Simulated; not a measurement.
Functionals compared on N on the 1x1 (0001) surface of Ti3Al (cut with top plane Al + 3 Ti), one in a 1x1 cell, started at the site 'bridge Ti-Ti (span 3.0 Å)', in the program (plane waves, PAW). The structure was relaxed with PBE; the other rows are single points on it, each with its references at the same level. Cutoff 420 eV (500 eV for r2SCAN).

Host crystal: Ti3Al, a metal or without a clear band gap (PBE).

Slab: 17 atoms, 7.1 Å thick at the start under the adsorbate (thin: gaps and levels are the slab's own); k 6x6x1, smearing 0.1 eV, dipole-corrected; 8 atoms held, the rest relaxed; symmetry of the start imposed; no spin, no spin-orbit, no U, no dispersion correction. At the end it is bonded to 3 Ti. In PBE it is, or lies within 0.03 eV of, the lowest of the starts that converged. These notes are the PBE run's. Adsorption energies are against ½ N2(g). A negative adsorption energy means that the adsorbate is more stable on the surface than in its reference.

```csv
functional,adsorption energy (eV),work function of the top face (eV),change of the work function (eV),rough cost of the single point
PBE,-2.80,4.77,0.47,–
RPBE,[?],[?],[?],about 60 core-seconds (a rough figure)
r2SCAN,-3.22,4.91,0.55,around 2.5 core-minutes (rough)
```

Some entries are withheld; supply them.


- RPBE, adsorption energy (eV): -2.56
- RPBE, work function of the top face (eV): 4.65
- RPBE, change of the work function (eV): 0.46

The program is a first-principles code.
